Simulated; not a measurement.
## MgSe, response to strain

Base system: MgSe in the rock salt structure (space group Fm-3m, No. 225; a = 5.4724 Å).

Strains are applied to the cell and any free atomic positions relax.

Computed with plane-wave PAW DFT at the r2SCAN level (unnamed code 500 eV), no spin-orbit coupling.

Notes on the quantities. energy relative to the base: free energy F.

```tsv
isotropic strain (%)	energy relative to the base (meV/atom)
0	0.0
0.5	1.0
1	3.7
1.5	8.2
2	?
2.5	22.2
3	31.4
```

Fit ΔE = Aε² + Bε³ (ε in %) to the rows shown and predict the withheld row.

Least squares on the printed values gives A = 3.83 and B = -0.11 meV/atom (largest residual 0.1 meV/atom); this predicts 14.4 meV/atom, and the run gives 14.4 meV/atom, in agreement.

Stability against distortions was not tested.
